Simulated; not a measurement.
An input for hcp Re, six planes-slab (6 atoms):

Input:
```yaml
crystal:
  lattice:
    - [2.76, 0.0, 0.0]
    - [-1.38, 2.3902301, 0.0]
    - [0.0, 0.0, 29.04]
  atoms:
    - { symbol: Re, position: [0.3333333, 0.6666667, 0.3099174] }
    - { symbol: Re, position: [0.6666667, 0.3333333, 0.3859504] }
    - { symbol: Re, position: [0.3333333, 0.6666667, 0.4619835] }
    - { symbol: Re, position: [0.6666667, 0.3333333, 0.5380165] }
    - { symbol: Re, position: [0.3333333, 0.6666667, 0.6140496] }
    - { symbol: Re, position: [0.6666667, 0.3333333, 0.6900826] }
basis:
  ecutwfc: 420
  ecutrho_ratio: 4
  xc_grid: 2
kpoints:
  mp_grid: { grid: [21, 21, 1] }
hamiltonian:
  xc: pbe
  dispersion: d3bj
  pseudopotentials: { kind: paw }
scf:
  n_extra_bands: 19
  occupations: { method: fermi_dirac, width: 0.05 }
output:
  forces: true
  stress: true
relax:
  f_tol: 0.01
  max_steps: 60
  cell: { fix: [c, alpha, beta], stress_tol: 0.02 }
```

Calculation: PBE+D3(BJ) (plane waves to 420 eV, PAW). No spin–orbit coupling. Its k-point mesh 21×21×1, Fermi–Dirac width 0.05 eV.

### Question
Write the closing report of this run, without the band table and long remarks, to eight decimals at most.

### Answer
```
SCF converged after 6 iterations
Free energy (F): -65209.513086 eV
Harris-Foulkes:  -65209.513086 eV  (|F-HF|=1.46e-10)
Internal energy: -65209.479041 eV  (E = F + TS)
E sigma→0 (E₀):  -65209.496064 eV
Entropy (-TS):   -0.034045 eV (-5.674 meV/atom)
Fermi energy:    8.590748 eV
--- Per-component energies (eV) ---
  E_band       = -1806.160598
  E_kinetic    = 3247.623183
  E_local      = -166448.475060  (includes V_loc(G=0)·N_el)
  E_nonlocal   = 293.881741
  E_hartree    = 81892.791661
  E_xc         = -2422.681635
  E_vxc        = -1822.875931  (∫ρ·V_xc dr)
  E_paw        = -51954.847242  (= ΣΔE_a)
  E_vpaw       = -861.898083  (= ΣTr[D̂ρ^β])
  E_aug_tail   = -0.000447  (compensation charges beyond the density's cutoff)
  E_ewald      = 70185.460947
  E_disp       = -3.232189  (pairwise vdW)
  E_smearing   = -0.034045  (= −TS)
  E_closure    = 0.000000  (closes the sum)
  Σ components = -65209.513086   (vs F -65209.513086, Δ=0.00e0)
--- Forces (eV/Å), atoms counted from 1 ---
  atom   1  Re     0.00000000    0.00000000     0.00146814
  atom   2  Re     0.00000000     0.00000000     0.00067981
  atom   3  Re     0.00000000    0.00000000    -0.00122849
  atom   4  Re     0.00000000     0.00000000     0.00122849
  atom   5  Re     0.00000000    0.00000000    -0.00067981
  atom   6  Re    0.00000000     0.00000000    -0.00146814
  max |Σ_I F_I| component: 1.85e-17 eV/Å
--- Stress (GPa, compression-positive) ---
        0.015873       0.000000       0.000000
        0.000000       0.015873      0.000000
        0.000000      0.000000      -0.032042
  P = ⅓ Tr σ = -0.0001 GPa (-0.001 kbar)
--- Relaxed structure (6 steps of the walk, 5 accepted, 1 SCFs on fresh bases) ---
  F+E_penalty+E_count = -65209.51308633 eV   max|allowed force component| = 1.468e-3 eV/Å   (the final SCF, on the basis selected at the relaxed cell)
  cell:  # Å, volume = 189.1853 Å³
    - [2.74271095, 0.0, 0.0]
    - [-1.37135547, 2.37525736, 0.0]
    - [0.0, 0.0, 29.04]
  atoms:
    - { symbol: Re, position: [0.33333333, 0.66666667, 0.31021165] }
    - { symbol: Re, position: [0.66666667, 0.33333333, 0.38295506] }
    - { symbol: Re, position: [0.33333333, 0.66666667, 0.46269476] }
    - { symbol: Re, position: [0.66666667, 0.33333333, 0.53730524] }
    - { symbol: Re, position: [0.33333333, 0.66666667, 0.61704494] }
    - { symbol: Re, position: [0.66666667, 0.33333333, 0.68978835] }
```

Cost: around 2.5 core-minutes (rough).
